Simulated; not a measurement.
## A short convergence ladder for PbI2 (P3m1, 6 atoms in the cell)

```xyz
6
Lattice="4.6409 0.0000 0.0000 -2.3205 4.0192 0.0000 0.0000 0.0000 14.6240" Properties=species:S:1:pos:R:3 pbc="T T T"
Pb     2.3205     1.3397     7.3635
Pb     0.0000     2.6794     0.0015
I      2.3205     1.3397    12.7426
I      0.0000     2.6794     5.4306
I      0.0000     0.0000     1.8799
I      0.0000     0.0000     9.1919
```

Base method: LDA (PW92), default PAW files made with PBE (plane waves).

Base settings: basis.ecutwfc = 420 eV; kpoints.mp_grid.grid = 5 5 1; hamiltonian.xc = lda; hamiltonian.pseudopotentials = {kind: paw} (the program's default PAW files); scf.occupations.method = fermi_dirac; scf.occupations.width = 0.02 eV.

**The width of Fermi-Dirac smearing**

The mesh stays at the base's, so the ladder's end is converged at best in this setting alone.

Only quantities that move along the ladder and can be compared are tabulated.

| scf.occupations.width | free energy less the last step's (meV/atom) | pressure (GPa) | largest difference of a force vector from the last step's (eV/Å) |
|---|---|---|---|
| 1 eV | -543.48 | 0.13 | 0.563 |
| 0.5 eV | -41.53 | -1.96 | 0.075 |
| 0.2 eV | -0.16 | -2.24 | 0.000 |
| 0.1 eV | 0.00 | -2.24 | 0.000 |

Widest scf.occupations.width that holds the pressure within 0.1 GPa of the last step, with all finer ones: 0.2 eV; the step before is off by 0.29 GPa.

Widest scf.occupations.width that holds the forces within 0.005 eV/Å of the last step, with all finer ones: 0.2 eV; the step before is off by 0.075 eV/Å.

Widest scf.occupations.width that holds the free energy within 1 meV/atom of the last step, with all finer ones: 0.2 eV; the step before is off by 42 meV/atom.

On the base run: the starting cell comes from a database of computed structures (which also holds hypothetical and non-ambient phases and stackings), without a prior relaxation at this level. Its lattice was rescaled by up to half a per cent. One atom was moved a little off its site on purpose. The program's pressure includes its estimate of the finite-basis (Pulay) stress.

Keys are those of the program.
